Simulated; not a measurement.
The starting structures come from a database of crystals and need not be the phases stable at ambient conditions.

Given:

```xyz
10
Lattice="5.3790 0.0000 0.0000 2.6895 5.0115 0.0000 2.6895 1.4434 4.4291" Properties=species:S:1:pos:R:3 pbc="T T T"
Zn     5.3790     5.0560     1.6187
Zn     5.3790     1.3989     2.8105
Sn     2.6895     2.9734     0.6642
Sn     8.0685     3.4815     3.7649
O      6.2238     3.8028     0.2214
O      4.5343     2.6521     4.2077
O      6.4434     4.8274     3.3655
O      4.3146     1.6275     1.0637
O      3.4699     4.3740     1.9743
O      7.2882     2.0809     2.4548
```

Space group of this cell: R-3. The cell is taken as given; by PBEsol its mean pressure is -6.9 GPa.

Method: PBEsol (plane waves, PAW).

The current runs along the normal of the first two printed vectors; no spin-orbit coupling. Scaled by the factor s: all lengths (ions clamped). The meshes follow the cell: 8×8×8 and 8×6 across at s = 0.98, 8×8×8 and 6×6 across at s = 1.00, 8×8×8 and 6×6 across at s = 1.02.

| s | mean pressure (GPa) | band gap (eV) |
|---|---|---|
| 0.98 | 3.7 | ? |
| 1.00 | -6.9 | 1.20 |
| 1.02 | -14.7 | 0.82 |

**Question.** Take the slope of the band gap against ln s from the two given rows, extrapolate to s = 0.98, and say what the run there gives.

**Answer.** Slope = (0.82 − 1.20) / ln 1.02 = -19.2 eV. The line gives 1.20 + (-19.2) × ln 0.98 = 1.59 eV. The run gives 1.63 eV, a few hundredths of an eV over the line; the rounding of the gaps blurs the exact size of this small excess.
